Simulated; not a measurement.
**Seebeck coefficient of heavily doped n-type ZnSe (F-43m)**

ZnSe (F-43m), n-type; conventional cell a = 5.633 Å, b = 5.633 Å, c = 5.633 Å, α = 90.00°, β = 90.00°, γ = 90.00°. Computed with PBEsol with spin-orbit coupling, rigid bands (plane waves, PAW). Geometry: cell and atoms relaxed with PBEsol. Sums run over bands interpolated from the self-consistent mesh; computed gap 1.11 eV. |S| is the size of the Seebeck coefficient, averaged over directions. Temperature 300 K; every row lies over 1.5 times the effective density of states N_c. For a degenerate gas in one parabolic band with a constant relaxation time, |S| = π²k_B²T·m*/(eħ²(3π²n)^(2/3)), a line through zero in x = (n/10¹⁹ cm⁻³)^(-2/3) with slope 650 μV/K × m*/mₑ.

| electron density (cm⁻³) | x | |S| (μV/K) |
|---|---|---|
| 3e18 | 2.231 | ? |
| 1e19 | 1.000 | 64 |
| 3e19 | 0.481 | 35 |
| 1e20 | 0.215 | 19 |
| 3e20 | 0.104 | 12 |

The 4 complete rows are fitted with a straight line, |S| against x. With u = x - 0.45, the rows have u = 0.55000, 0.03100, -0.23500, -0.34600. Means: u 0, |S| 32.5. About the means, the sum of products is 27.668 and the sum of squares of u is 0.47840; the slope is their ratio. Least squares gives |S| = 32.5 + 57.8·u. Residuals (row less fit): -0.3, 0.7, 0.1, -0.5; standard error 0.6 (degrees of freedom: 2). The slope gives m* ≈ 57.8/650 = 0.089 mₑ, and the line's value at x = 0 is 6 μV/K, where the simple form has zero.

Q: Predict the withheld |S| at x = 2.231 from the fit, and compare with the calculation.

A: u = 1.78100, so |S| = 32.5 + 57.8 × 1.78100 = 135.4 μV/K. The calculation gives 123 μV/K, 12.4 μV/K below the prediction (11.2 % of the range of |S| in the table). The row lies outside the fitted rows, so this is an extrapolation. From the scatter of the fitted rows alone, a prediction at this place has a standard error of 1.8 μV/K, so the miss is 6.8 times that.

Left out, since |S| turns up again there as further valleys or bands fill: 1e21 cm⁻³. The withheld row is the least degenerate, at 4.1 times N_c. From the dilute limit the run's density-of-states mass is 0.095 mₑ. Within a few times N_c even one parabolic band lies under the degenerate line, which lowers the slope and lifts the intercept; non-parabolic bands and further valleys enter both too. Series that bend far from a line aren't tabulated. Rigid bands with a gap fixed in temperature, one relaxation time for all states and one kind of carrier; polarons and phonon drag are left out, and so is whether such doping can be reached.
